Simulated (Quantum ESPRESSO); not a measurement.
Input and output of a self-consistent single point for WS2 (P-6m2, 3 atoms in the cell) (Quantum ESPRESSO).

Method of the run: PBEsol, PseudoDojo standard norm-conserving (PBESOL) pseudopotentials (plane waves; Quantum ESPRESSO).

```
WS2
1.0
    3.15391     0.00000     0.00000
   -1.57696     2.73137     0.00000
    0.00000     0.00000    16.79294
W S
1 2
Direct
  0.00000   0.00000   0.00000
  0.33333   0.66667   0.90800
  0.33333   0.66667   0.09200
```

Reference input (self-consistent single point, DFT, LDA (PW92), plane waves, PseudoDojo standard norm-conserving (LDA) pseudopotentials): ecutwfc = 70 Ry; occupations = fixed; potentials = {W: W.upf, S: S.upf}; K_POINTS = automatic 6 6 1 0 0 0; nbnd = 15; conv_thr = 1e-10 Ry; mixing_beta = 0.5. This run's input differs from it in these lines:

```diff
@@ -14,3 +14,3 @@
    ntyp = 2
-   ecutwfc = 70
+   ecutwfc = 75
    occupations = 'fixed'
```

Its files differ too (potentials: PseudoDojo standard norm-conserving (PBESOL)). The input names no functional, so the code takes it from these files: PBEsol here, LDA in the reference.

Output (repeated stretches shortened):

```
     Self-consistent Calculation

     iteration #  1     ecut=    75.00 Ry     beta= 0.50

     Threshold (ethr) on eigenvalues was too large:
     Diagonalizing with lowered threshold

     negative rho (up, down):  7.372E-06 0.000E+00

     total energy              =    -195.91258320 Ry
     estimated scf accuracy    <       0.08731810 Ry

     iteration #  2     ecut=    75.00 Ry     beta= 0.50

     negative rho (up, down):  2.633E-06 0.000E+00

     total energy              =    -195.92601401 Ry
     estimated scf accuracy    <       0.00643616 Ry

     iteration #  3     ecut=    75.00 Ry     beta= 0.50

     negative rho (up, down):  1.379E-06 0.000E+00

     total energy              =    -195.92688930 Ry
     estimated scf accuracy    <       0.00287105 Ry

   [... 10 blocks of this kind left out ...]

     iteration # 14     ecut=    75.00 Ry     beta= 0.50

     total energy              =    -195.92750673 Ry
     estimated scf accuracy    <          2.7E-10 Ry

     iteration # 15     ecut=    75.00 Ry     beta= 0.50
     End of self-consistent calculation

     highest occupied, lowest unoccupied level (ev):     0.3813    2.2270

!    total energy              =    -195.92750673 Ry
     estimated scf accuracy    <          9.2E-11 Ry

     convergence has been achieved in  15 iterations

     Forces acting on atoms (cartesian axes, Ry/au):

     atom    1 type  1   force =     0.00000000    0.00000000    0.00000000
     atom    2 type  2   force =     0.00000000    0.00000000   -0.01558302
     atom    3 type  2   force =     0.00000000    0.00000000    0.01558302

     Total force =     0.022038     Total SCF correction =     0.000033

          total   stress  (Ry/bohr**3)                   (kbar)     P=        5.97
   0.00001474   0.00000000   0.00000000            2.17        0.00        0.00
   0.00000000   0.00001474  -0.00000000            0.00        2.17       -0.00
   0.00000000  -0.00000000   0.00009230            0.00       -0.00       13.58

   JOB DONE.
```

The run converged in 15 iterations. Against the reference run the pressure goes from -0.58 to 0.60 GPa, the largest force goes from 0.078 to 0.401 eV/Å and the gap on the mesh hardly changes (1.837 to 1.846 eV).

The cell holds a single layer and vacuum, so the pressure is an average over both and its size depends on the vacuum's thickness.

The starting cell comes from a database of computed structures (which also holds hypothetical and non-ambient phases and stackings), without a prior relaxation at this level. Its lattice was rescaled by a random factor within 2.5 % of one. Spin-orbit coupling is off.

Cost on one core of a shared machine: roughly 50 s.
